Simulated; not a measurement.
Base system: ZnO in the wurtzite structure (space group P6_3mc, No. 186; a = 3.2300 Å, c = 5.2144 Å). Axes: x lies along a and z along c of the hexagonal cell.

Level of theory: plane-wave PAW DFT at the PBEsol level (unnamed code 420 eV), no SOC.

Strains are applied to the cell and any free atomic positions relax.

One change was made to it. Results:

```tsv
quantity	base	after
band gap	0.70 eV	0.69 eV
shortest interatomic distance	1.969 Å	1.969 Å
valence-band top at Γ (three highest levels, from the VBM)	0.00, 0.00, -0.10 eV	0.00, -0.01, -0.13 eV
energy relative to the base (free energy F)	0 meV/atom	+1.5 meV/atom
```

Which change produced these results?
A. tensor shear ε_xz = +0.67 %
B. tensor shear ε_xz = +0.33 %
C. tensor shear ε_xz = +1.67 %

C, tensor shear ε_xz = +1.67 %. For comparison, the valence-band top at Γ in the other runs: tensor shear ε_xz = +0.33 % gives 0.00, 0.00, -0.10 eV; tensor shear ε_xz = +0.67 % gives 0.00, 0.00, -0.10 eV.

No phonon test of stability was made.
